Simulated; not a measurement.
# Formation energy of CaF2 (distorted fluorite, R-3m) from the elements: levels of theory

Subject: the formation energy of CaF2 (distorted fluorite, R-3m) from the elements. Reaction: Ca (fcc) + F2 (gas) → CaF2 (distorted fluorite). Negative: the products are lower in energy. The value is per atom of the solid.

CaF2 (distorted fluorite, R-3m), 9 atoms in the cell, strained: lattice held at the given values. Conventional cell: a = b = 3.840 Å, c = 9.509 Å, α = β = 90.00°, γ = 120.00°.

Method: PAW, neutral cells at 0 K with nuclei at rest, on structures from PBE. The program runs with its PAW set soft_1. Other levels take these structures. HSE06 runs on coarser k-point meshes, mended by the PBE difference between the two meshes. Some cells are metallic or hold partly filled levels, where a hybrid on a coarse mesh is less sure. The lattices are those relaxed with PBE or held as stated, so at other levels the solids can be strained, which adds to the spread. A dispersion term (D3(BJ), or D4 for r2SCAN) was computed beside these levels and is taken off wherever the name lacks it. Space groups of crystals are read within 0.01 Å.

```
Functional    value (eV/atom)
------------  ---------------
PBE                     -3.91
PBE+D3(BJ)              -3.99
LDA                (withheld)
PBEsol                  -3.96
RPBE               (withheld)
HSE06+D3(BJ)            -4.17
```

Some entries are withheld; supply them.


- LDA, value (eV/atom): -4.21
- RPBE, value (eV/atom): -3.77

The levels shown span 0.44 eV/atom, from LDA (-4.21) to RPBE (-3.77).

Rough cost of one single point on CaF2 (distorted fluorite), against PBEsol's on the same shared machine and with each level's own mesh and cutoff: HSE06 about 7 times (HSE06 on a 5×5×2 mesh, the others on 9×9×3).
